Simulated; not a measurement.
A structure of PtGe (MnP type start, 32-atom cell) (held in this type by symmetry, stable or not) off equilibrium:

```xyz
32
Lattice="-5.7560 0.0000 -6.1116 5.7560 0.0000 -6.1116 5.7560 -7.4601 0.0000" Properties=species:S:1:pos:R:3 pbc="T T T"
Ge    -1.0298    -0.9325    -8.6642
Ge     4.7262    -4.6625    -8.6642
Ge     4.7262    -4.6625    -2.5527
Ge    -1.0298    -0.9325    -2.5527
Ge     1.0298    -2.7975    -3.5589
Ge     6.7858    -6.5276    -3.5589
Ge     6.7858    -6.5276    -9.6704
Ge     1.0298    -2.7975    -9.6704
Ge     3.9078    -2.7975    -5.6085
Ge     9.6638    -6.5276    -5.6085
Ge     3.9078    -6.5276    -5.6085
Ge    -1.8482    -2.7975    -5.6085
Ge    -3.9078    -0.9325    -6.6147
Ge     1.8482    -4.6625    -6.6147
Ge     7.6042    -4.6625    -6.6147
Ge     1.8482    -0.9325    -6.6147
Pt     2.9238    -2.7975    -1.9036
Pt     2.9238    -6.5276    -8.0152
Pt     8.6798    -6.5276    -8.0152
Pt     2.9238    -2.7975    -8.0152
Pt     2.8322    -0.9325    -4.2079
Pt     2.8322    -4.6625   -10.3195
Pt     2.8322    -4.6625    -4.2079
Pt    -2.9238    -0.9325    -4.2079
Pt    -0.0458    -0.9325   -11.0710
Pt    -0.0458    -4.6625    -4.9594
Pt     5.7103    -4.6625    -4.9594
Pt    -0.0458    -0.9325    -4.9594
Pt     5.8018    -2.7975    -7.2637
Pt     5.8018    -6.5276    -1.1522
Pt     5.8018    -6.5276    -7.2637
Pt     0.0458    -2.7975    -7.2637
```

These are PBE (plane waves to 420 eV, PAW) values and carry that method's errors. No spin–orbit coupling. Its k-point mesh 5×5×5, Fermi–Dirac width 0.05 eV.

Problem. What forces act on the atoms (eV/Å, in the order given), and what is the pressure?

Solution. 
| atom | Fx | Fy | Fz |
|---|---|---|---|
| Ge1 | -0.159 | 0.000 | 0.271 |
| Ge2 | -0.159 | 0.000 | 0.271 |
| Ge3 | -0.159 | 0.000 | 0.271 |
| Ge4 | -0.159 | 0.000 | 0.271 |
| Ge5 | 0.159 | 0.000 | -0.271 |
| Ge6 | 0.159 | 0.000 | -0.271 |
| Ge7 | 0.159 | 0.000 | -0.271 |
| Ge8 | 0.159 | 0.000 | -0.271 |
| Ge9 | 0.159 | 0.000 | 0.271 |
| Ge10 | 0.159 | 0.000 | 0.271 |
| Ge11 | 0.159 | 0.000 | 0.271 |
| Ge12 | 0.159 | 0.000 | 0.271 |
| Ge13 | -0.159 | 0.000 | -0.271 |
| Ge14 | -0.159 | 0.000 | -0.271 |
| Ge15 | -0.159 | 0.000 | -0.271 |
| Ge16 | -0.159 | 0.000 | -0.271 |
| Pt17 | -0.161 | 0.000 | 0.106 |
| Pt18 | -0.161 | 0.000 | 0.106 |
| Pt19 | -0.161 | 0.000 | 0.106 |
| Pt20 | -0.161 | 0.000 | 0.106 |
| Pt21 | 0.161 | 0.000 | -0.106 |
| Pt22 | 0.161 | 0.000 | -0.106 |
| Pt23 | 0.161 | 0.000 | -0.106 |
| Pt24 | 0.161 | 0.000 | -0.106 |
| Pt25 | 0.161 | 0.000 | 0.106 |
| Pt26 | 0.161 | 0.000 | 0.106 |
| Pt27 | 0.161 | 0.000 | 0.106 |
| Pt28 | 0.161 | 0.000 | 0.106 |
| Pt29 | -0.161 | 0.000 | -0.106 |
| Pt30 | -0.161 | 0.000 | -0.106 |
| Pt31 | -0.161 | 0.000 | -0.106 |
| Pt32 | -0.161 | 0.000 | -0.106 |

Pressure: 3.59 GPa.
